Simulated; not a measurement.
# HfS2: response to strain

Consider HfS2 in the CdI2 type structure (space group P-3m1, No. 164; a = 3.606 Å, c = 5.768 Å; layered, stacked along the Cartesian z axis). Axes: x lies along a and z along c of the hexagonal cell.

Strains are applied to the cell and any free atomic positions relax.

All numbers come from DFT with PBE-D3(BJ), PAW potentials and a 420 eV plane-wave cutoff, without spin-orbit coupling.

Notes on the quantities. pressure: mean of the normal stresses, compression positive.

```tsv
case	pressure	band gap	gap character	smallest direct gap	volume per atom
base	0.0 kbar	0.85 eV	–	1.81 eV	21.65 Å³
uniaxial strain ε_xx = −3.00 %	19.5 kbar	[?]	indirect, Γ → M₂	1.54 eV	21.00 Å³
uniaxial strain ε_xx = −2.50 %	16.0 kbar	0.69 eV	indirect, Γ → M₂	1.62 eV	21.11 Å³
uniaxial strain ε_xx = −2.00 %	[?]	0.73 eV	indirect, Γ → M₂	1.70 eV	21.21 Å³
uniaxial strain ε_xx = −1.50 %	9.3 kbar	0.76 eV	indirect, Γ → M₂	1.74 eV	21.32 Å³
uniaxial strain ε_xx = −1.00 %	6.1 kbar	0.79 eV	indirect, Γ → M₂	1.77 eV	21.43 Å³
uniaxial strain ε_xx = −0.50 %	3.0 kbar	0.82 eV	indirect, Γ → M₂	1.79 eV	21.54 Å³
uniaxial strain ε_xx = +0.50 %	-2.9 kbar	0.86 eV	indirect, Γ → L₂	1.80 eV	21.75 Å³
uniaxial strain ε_xx = +1.00 %	-5.6 kbar	0.88 eV	indirect, Γ → L₂	1.79 eV	21.86 Å³
uniaxial strain ε_xx = +2.00 %	-11.3 kbar	0.91 eV	indirect, Γ → L₂	1.73 eV	22.08 Å³
```

Problem. What belongs in the blanks?

Solution. 
- uniaxial strain ε_xx = −3.00 %, band gap: 0.63 eV
- uniaxial strain ε_xx = −2.00 %, pressure: 12.6 kbar

Spin-orbit coupling, missing from the scalar runs, can matter with Hf. Whether these cells are dynamically stable was not tested. k-point labels follow each cell's own Brillouin zone.
